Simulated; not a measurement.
Step by step: surface energy of the Sn(100) slab, the mean of its two faces

We look at the surface energy of the Sn(100) slab, the mean of its two faces. Reaction: 20 Sn (white tin) → cell A.

A: a slab of Sn (white tin, I4₁/amd) cut along (100), 20 atoms, rectangular cell of 5.95 × 3.22 Å (19.1 Å²), symmetry Pmna within 0.02 Å, 26.7 Å thick under 16 Å of vacuum, in-plane vectors held at the crystal's; planes from bottom to top: Sn2 × 10; all atoms within 0.5 Å of the crystal's sites, in a cell too small to show a reconstruction; spin state with PBE: run without spin.

Method: PAW, neutral cells at 0 K with nuclei at rest, on structures from PBE. The program runs with its default PAW set. Larger cells are relaxed from a start prepared with the learned potential CHGNet till forces fall under 0.03 eV/Å, which some starts already meet. A dispersion term (D3(BJ), or D4 for r2SCAN) was computed beside these levels and is taken off wherever the name lacks it. Space groups of crystals are read within 0.01 Å. The runs are scalar-relativistic, without spin-orbit coupling.

Total energies of the cells in eV, at zero smearing width. They compare only within one column; the weights balance every element.

```json
[
 {"cell": "A: Sn(100) slab", "atoms": "20", "weight": "+1", "PBE": "-120482.45101"},
 {"cell": "Sn (white tin)", "atoms": "2", "weight": "−10", "PBE": "-12048.33756"}
]
```

PBE: (-120482.45101) − 10 × (-12048.33756) = 0.9246 eV; dividing by 2 × 19.125 Å² and converting at 16.022 J/m² per eV/Å² gives 0.39 J/m².
